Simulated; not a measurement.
Take CuAu (space group P4/mmm, No. 123; a = 2.8694 Å, c = 3.6452 Å; relaxed with 0.1 eV smearing) as the base. Axes: x, y, z lie along a, b, c of the conventional cell.

Computed with DFT with PBE, PAW potentials and a 420 eV plane-wave cutoff, no SOC.

It is then changed as follows: the cell is stretched by 2.00 % along x with no lateral relaxation; the atoms relax in the strained cell.

Task: Predict the stress tensor and what it implies for the stiffness.

Result: Stress of the strained cell less that of the base (GPa, compression positive):
```
   -2.9     0.0     0.0
    0.0    -2.3     0.0
    0.0     0.0    -2.6
```

Then −Δσ_ii/ε with ε = 0.0200 gives secant stiffness values (nonlinear terms included at this strain): C11 ≈ 147 GPa, C12 ≈ 117 GPa and C13 ≈ 128 GPa.

Stability against distortions was not tested. All final runs are without spin polarisation.
